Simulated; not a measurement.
A self-consistent single point of La2O3 (P3m1, 5 atoms in the cell) with the unnamed code.

Method: PBE, norm-conserving files (source: dft) (plane waves; the unnamed code).

The change in words: lattice scaled by 0.98; basis.ecutwfc: 420 eV → 2245 eV; hamiltonian.pseudopotentials: {kind: paw} (the program's default PAW files) → {kind: nc, source: dft}. Reference geometry:
```
La2O3
1.0
    1.97985    -3.42920     0.00000
    1.97985     3.42920     0.00000
    0.00000     0.00000     6.16065
La O
2 3
Direct
  0.33333   0.66667   0.25512
  0.66667   0.33333   0.75300
  0.00000   0.00000   0.00000
  0.33333   0.66667   0.64700
  0.66667   0.33333   0.35300
```

Reference input (self-consistent single point, DFT, PBE, plane waves, default PAW files): basis.ecutwfc = 420 eV; kpoints.mp_grid.grid = 7 7 4; hamiltonian.xc = pbe; hamiltonian.pseudopotentials = {kind: paw} (the program's default PAW files); scf.occupations.method = fermi_dirac; scf.occupations.width = 0.05 eV. This run's input differs from it in these lines:

Unnamed-code input:
```diff
@@ -2,13 +2,13 @@
   lattice:
-    - [1.97985000, -3.42920100, 0.00000000]
-    - [1.97985000, 3.42920100, 0.00000000]
-    - [0.00000000, 0.00000000, 6.16065000]
+    - [1.94025300, -3.36061700, 0.00000000]
+    - [1.94025300, 3.36061700, 0.00000000]
+    - [0.00000000, 0.00000000, 6.03743700]
   atoms:
-    - { symbol: La, position_ang: [1.97985000, 1.14306929, 1.57168039] }
-    - { symbol: La, position_ang: [1.97985000, -1.14306929, 4.63896945] }
+    - { symbol: La, position_ang: [1.94025300, 1.12020791, 1.54024678] }
+    - { symbol: La, position_ang: [1.94025300, -1.12020791, 4.54619006] }
     - { symbol: O, position_ang: [0.00000000, 0.00000000, 0.00000000] }
-    - { symbol: O, position_ang: [1.97985000, 1.14306929, 3.98594055] }
-    - { symbol: O, position_ang: [1.97985000, -1.14306929, 2.17470945] }
+    - { symbol: O, position_ang: [1.94025300, 1.12020791, 3.90622174] }
+    - { symbol: O, position_ang: [1.94025300, -1.12020791, 2.13121526] }
 basis:
-  ecutwfc: 420.0 eV
+  ecutwfc: 2245.0 eV
 kpoints:
@@ -17,3 +17,3 @@
   xc: pbe
-  pseudopotentials: { kind: paw }
+  pseudopotentials: { kind: nc, source: dft }
 scf:
```

The program printed (abridged):

```
SCF iter   1: F=—  HF=-3312.729127 eV  |F-HF|=—  |Δ(HF+E_count)|=         —  Δρ=7.19e-2  dr2=4.35e0  ethr=3.10e-3  ⟨swp⟩=26.6  Hψ=9964  notcnv=0
all-band conjugate gradients solve this SCF's bands
preconditioner: auto → Resta (q_TF=auto, 2.437 Å⁻¹)
SCF iter   2: F=—  HF=-3311.965286 eV  |F-HF|=—  |Δ(HF+E_count)|=   7.64e-1  Δρ=3.44e-2  dr2=1.16e0  ethr=3.10e-3  ⟨swp⟩=6.3  Hψ=2141  notcnv=0  defer=31
   [... lines left out ...]
SCF iter   8: F=—  HF=-3311.738731 eV  |F-HF|=—  |Δ(HF+E_count)|=   1.83e-4  Δρ=8.22e-5  dr2=5.25e-6  ethr=1.66e-7  ⟨swp⟩=3.5  Hψ=1494  notcnv=0  defer=28
SCF iter   9: F=—  HF=-3311.738734 eV  |F-HF|=—  |Δ(HF+E_count)|=   2.45e-6  Δρ=2.07e-5  dr2=3.50e-7  ethr=1.31e-8  ⟨swp⟩=3.6  Hψ=1414  notcnv=0  defer=28
SCF iter  10: F=—  HF=-3311.738734 eV  |F-HF|=—  |Δ(HF+E_count)|=   1.05e-7  Δρ=1.94e-5  dr2=2.32e-7  ethr=2.50e-10  ⟨swp⟩=72.9  Hψ=10201  notcnv=0
SCF iter  11: F=-3311.738734 eV  HF=-3311.738734 eV  |F-HF|=9.41e-10  |Δ(HF+E_count)|=   4.41e-8  Δρ=2.58e-6  dr2=3.84e-9  ethr=2.50e-10  ⟨swp⟩=5.5  Hψ=3719  notcnv=0
SCF 1 converged in 11 iterations: F = -3311.738734 eV  dr2 = 3.84e-9
Free energy (F): -3311.738734 eV
Internal energy: -3311.738734 eV  (E = F + TS)
E sigma→0 (E₀):  -3311.738734 eV
Fermi energy:    12.371312 eV
--- Forces (eV/Å), atoms counted from 1 ---
  atom   1  La    -0.00000000     0.00000000    -1.14665466
  atom   2  La     0.00000000     0.00000000     0.91542112
  atom   3  O     -0.00000000     0.00000000    -0.02402812
  atom   4  O      0.00000000    -0.00000000    -0.07163930
  atom   5  O     -0.00000000     0.00000000     0.32689986
--- Stress (GPa, compression-positive) ---
        8.892511       0.000000       0.000000
       -0.000000       8.892511       0.000000
        0.000000       0.000000       8.056160
  P = ⅓ Tr σ = 8.6137 GPa (86.137 kbar)
  The stress holds the Pulay correction. Without it, at fixed plane waves, as pw.x and ABINIT print it: P = 8.6121 GPa
```

The run converged in 11 iterations. Against the reference run the pressure goes from -0.14 to 8.61 GPa, the largest force goes from 0.574 to 1.147 eV/Å and the gap on the mesh goes from 3.759 to 3.783 eV.

The starting cell has typed, rounded lattice constants, without a prior relaxation at this level. Its lattice was rescaled by up to half a per cent. One atom was moved a little off its site on purpose. For this run, on top of that: lattice scaled by 0.98. Forces in this geometry exceed 1 eV/Å. The unnamed code's pressure includes its estimate of the finite-basis (Pulay) stress.

Cost on one core of a shared machine: roughly 70 s.
